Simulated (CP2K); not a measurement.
Short convergence ladders for LiI (Fm-3m, 2 atoms in the cell)

```
LiI
1.0
    4.27807     0.00000     0.00000
    2.13903     3.70491     0.00000
    2.13903     1.23497     3.49303
Li I
1 1
Direct
  0.00000   0.00000   0.00000
  0.50000   0.50000   0.50000
```

Base method: PBE, GPW, DZVP-MOLOPT-SR-GTH basis, GTH-PBE potentials (GTH_POTENTIALS) (CP2K).

Base settings: CUTOFF = 400 Ry; REL_CUTOFF = 40 Ry; SMEAR/METHOD = FERMI_DIRAC; ELECTRONIC_TEMPERATURE = 580.23 K; KPOINTS/SCHEME = MONKHORST-PACK 3 3 3; XC_FUNCTIONAL = PBE; Li/BASIS_SET = DZVP-MOLOPT-SR-GTH; Li/POTENTIAL = GTH-PBE-q3; I/BASIS_SET = DZVP-MOLOPT-SR-GTH; I/POTENTIAL = GTH-PBE-q7.

Core times come from one kind of shared machine, to one figure; runs under 30 s give none.

**Zone-centre phonons against the cutoff**

In this ladder: EPS_SCF = 1e-08; SMEAR/METHOD = default; ELECTRONIC_TEMPERATURE = default; EXTRAPOLATION = USE_GUESS; DX = 0.01 bohr.

The mesh stays at the base's, so the ladder's end is converged at best in this setting alone. A negative frequency stands for an imaginary one, here an artefact of the coarse grid.

Frequencies are those of the unrelaxed cell, without the LO-TO term of polar crystals.

Only quantities that move along the ladder and can be compared are tabulated.

```tsv
CUTOFF	highest zone-centre frequency (cm⁻¹)	core time / last (rough)
200 Ry	880.6	0.6
240 Ry	880.6	0.5
280 Ry	-176.7	0.5
340 Ry	110.5	0.4
400 Ry	110.9	0.4
600 Ry	105.6	1
```

Coarsest CUTOFF that holds the highest zone-centre frequency within 10 cm⁻¹: not settled: the last two steps still differ by 5.3 cm⁻¹, over half the tolerance, so the ladder does not show it.

Two neighbours can agree and both be off: 200 Ry and 240 Ry differ by 0.0 cm⁻¹ in the highest zone-centre frequency, yet lie about 770 cm⁻¹ from the last step. Most likely both cutoffs round up to the same real-space grid, so their agreement is no sign of convergence.

**Zone-centre phonons against the mesh**

In this ladder: EPS_SCF = 1e-08; SMEAR/METHOD = default; ELECTRONIC_TEMPERATURE = default; EXTRAPOLATION = USE_GUESS; DX = 0.01 bohr. Moved along: GAMMA_CENTERED.

Frequencies are those of the unrelaxed cell, without the LO-TO term of polar crystals.

Only quantities that move along the ladder and can be compared are tabulated.

```tsv
KPOINTS/SCHEME	highest zone-centre frequency (cm⁻¹)
MONKHORST-PACK 4 4 4	124.5
MONKHORST-PACK 5 5 5	127.1
MONKHORST-PACK 7 7 7	126.5
MONKHORST-PACK 9 9 9	126.3
```

Coarsest KPOINTS/SCHEME that holds the highest zone-centre frequency within 1 cm⁻¹ of the last step, with all finer ones: MONKHORST-PACK 5 5 5; the step before is off by 1.8 cm⁻¹.

**The size of the supercell around a displaced atom**

On LiI (Fm-3m, 4 atoms in the cell), and larger cells.

In this ladder: GAMMA_CENTERED = T.

Steps: 2 x 1 x 1 supercell, one Li atom moved by 0.02 angstrom along z; 2 x 2 x 1 supercell, one Li atom moved by 0.02 angstrom along z; then 2 x 2 x 2 and 3 x 3 x 2. The meshes are 2 3 3, 2 2 3, 2 2 2 and 1 1 2, thinned only roughly in proportion, so part of the small differences may come from the k-sampling and not from the size.

Only quantities that move along the ladder and can be compared are tabulated.

| atoms | largest change of a force by the displacement (eV/Å) | core time / last (rough) |
|---|---|---|
| 4 | 0.0190 | – |
| 8 | 0.0179 | 0.2 |
| 16 | 0.0178 | 0.5 |
| 36 | 0.0181 | 1 |

Smallest size that holds the largest change of a force by the displacement within 0.0005 eV/Å: not settled: the last two steps still differ by 0.0003 eV/Å, over half the tolerance, so the ladder does not show it.

On the base run: the starting cell has typed, rounded lattice constants, without a prior relaxation at this level. Its lattice was rescaled by up to half a per cent. Values carry the incompleteness of an atom-centred basis.
